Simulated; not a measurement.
Start of a relaxation of zinc blende InP, (001) cell, strained to GaAs -3.0% (held in plane at the lattice of GaAs strained by -3 %):

```yaml
crystal:
  lattice:
    - [3.94224, 0.00000, 0.00000]
    - [0.00000, 3.94224, 0.00000]
    - [0.00000, 0.00000, 6.21883]
  atoms:
    - { symbol: In, position: [0.00000, 0.00000, 0.00000] }
    - { symbol: P, position: [0.50000, 0.00000, 0.25000] }
    - { symbol: In, position: [0.50000, 0.50000, 0.50000] }
    - { symbol: P, position: [0.00000, 0.50000, 0.75000] }
```

All values below come from PBE (plane waves to 420 eV, PAW). No spin–orbit coupling. Its k-point mesh 8×8×5, Fermi–Dirac width 0.01 eV.

Held fixed: cell quantities a, b, angles; free forces relaxed under 0.01 eV/Å.

Problem. What does it relax into, and how much energy is released?

Solution. The energy falls by 0.017 eV, and the end has space group I-4m2, which the start had and the run cannot lower.

```yaml
crystal:
  lattice:
    - [3.94224, 0.00000, 0.00000]
    - [0.00000, 3.94224, 0.00000]
    - [0.00000, 0.00000, 6.34999]
  atoms:
    - { symbol: In, position: [0.00000, 0.00000, 0.00000] }
    - { symbol: P, position: [0.50000, 0.00000, 0.25000] }
    - { symbol: In, position: [0.50000, 0.50000, 0.50000] }
    - { symbol: P, position: [0.00000, 0.50000, 0.75000] }
```
